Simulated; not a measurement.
Levels about the gap of amorphous Si20O32C6H16 (74 atoms in a cell of 1072 Å³, 1.80 g/cm³; zone centre alone, so wide bands show as single levels with stretches between that a denser mesh fills), at the geometry that PBE relaxed, where it gives -0.9 GPa on a denser mesh. The participation number counts the atoms over which a state spreads; weights are charges in smoothed Voronoi cells. The levels come from a single point, so bond lengths are those of that geometry. Method of the levels: PBE, scalar-relativistic without spin-orbit coupling. Sampling: the zone centre alone; Fermi-Dirac width 0.02 eV; no spin polarisation.

A CHGNet melt-quench gave the starting glass, which DFT then relaxed. O atoms were pushed apart under 1.9 Å during the dynamics, to hinder bonds among them. The hot cell started wider than the set density and was brought back towards it in steps. It is the lowest in DFT energy of 2 quenches. It is a model cell: composition and starting density were chosen by hand, and all elements were melted together. No dispersion term was used. Its density started from a set value of 1.80 and ended at 1.80 g/cm³. The quench (nominally 420 K/ps over its main leg) was far faster than any real one, so the model tends to hold more defects than a real film. A cell of this size samples the disorder only roughly. The volume was held where the preparation left it and the shape relaxed, at a PBE pressure of -0.9 GPa (tension). Stress components on the final sampling reach 1.0 GPa. On a 2×2×2 Γ-centred mesh force components of up to 0.20 eV/Å stay, since the relaxation ran on the zone centre alone.

| E - E(highest filled), eV | filling | participation number | largest on | weight Si | weight O | weight C | weight H |
|---|---|---|---|---|---|---|---|
| -2.37 | filled | 5.8 | Si, 2 neighbours | 0.48 | 0.35 | 0.07 | 0.11 |
| -2.27 | filled | 18.0 | Si, 3 neighbours | 0.50 | 0.39 | 0.06 | 0.04 |
| -2.06 | filled | 3.6 | O, 1 neighbours | 0.11 | 0.59 | 0.24 | 0.06 |
| -1.50 | filled | 4.1 | C, 3 neighbours | 0.24 | 0.31 | 0.43 | 0.02 |
| -0.68 | filled | 5.2 | Si, 3 neighbours | 0.75 | 0.22 | 0.00 | 0.03 |
| -0.22 | filled | 3.6 | C, 3 neighbours | 0.19 | 0.11 | 0.54 | 0.15 |
| 0.00 | filled | 7.3 | Si, 3 neighbours | 0.57 | 0.15 | 0.14 | 0.14 |
| 0.81 | empty | 6.7 | Si, 2 neighbours | 0.69 | 0.21 | 0.03 | 0.06 |
| 1.06 | empty | 5.0 | C, 3 neighbours | 0.17 | 0.33 | 0.43 | 0.07 |
| 1.38 | empty | 9.2 | Si, 3 neighbours | 0.41 | 0.32 | 0.11 | 0.16 |
| 1.60 | empty | 10.1 | Si, 3 neighbours | 0.63 | 0.24 | 0.01 | 0.12 |
| 1.98 | empty | 10.7 | Si, 3 neighbours | 0.44 | 0.31 | 0.15 | 0.10 |
| 2.11 | empty | 13.7 | Si, 3 neighbours | 0.65 | 0.24 | 0.03 | 0.08 |
| 2.38 | empty | 15.5 | Si, 3 neighbours | 0.39 | 0.32 | 0.16 | 0.13 |

Most localised among these is the filled level at -2.06 eV, on a O atom, which has 1 neighbours (C 1.23 Å).
